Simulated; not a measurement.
## PBE against r2SCAN: PbF2, 2 layers

Base system: PbF2 in the fluorite structure (space group Fm-3m, No. 225; a = 6.001 Å). Axes: x, y, z lie along the cube axes.

(Cell as relaxed with PBE.)

Levels (PAW, earlier PAW set): PBE (420 eV, no spin-orbit coupling); r2SCAN (500 eV, spin-orbit coupling left out).

Each level relaxes its own structure.

| base | PBE | r2SCAN |
|---|---|---|
| volume per atom | 18.01 Å³ | 17.31 Å³ |
| lattice parameter a | 6.001 Å | 5.922 Å |
| band gap | 4.43 eV | 4.94 eV |

Perturbation: a free-standing slab of 2 layers (6 atoms, 3 a layer) is cut normal to [111], with 15 Å of vacuum and the in-plane cell held at bulk.

| quantity | PBE | r2SCAN |
|---|---|---|
| shift of the gap caused by the change | +0.09 eV | +0.03 eV |
| band gap | 4.52 eV | 4.97 eV |
| excess energy per area of both faces (slab less bulk energy over the cell's area: twice a surface energy) | 0.35 J/m² | 0.47 J/m² |
| smallest direct gap | 4.62 eV | 5.23 eV |

PBE's shift of the gap caused by the change lies 0.06 eV above r2SCAN's; PBE's band gap lies 0.45 eV below r2SCAN's; PBE's excess energy per area of both faces lies 0.12 J/m² below r2SCAN's; PBE's smallest direct gap lies 0.61 eV below r2SCAN's. Neither level is exact; r2SCAN is the comparison here, not a measurement.

The excess energy and the gap's shift carry the mismatch between the slab's and the bulk's meshes (9×9×1 and 10×10×10, Γ-centred). The slab's mesh misses the M points, onto which the bulk's X points project, so gap shifts below about 0.1 eV, and their difference between the levels, may come from the meshes. With Pb present, leaving out spin-orbit coupling can change the band edges. Stability against distortions was not tested.
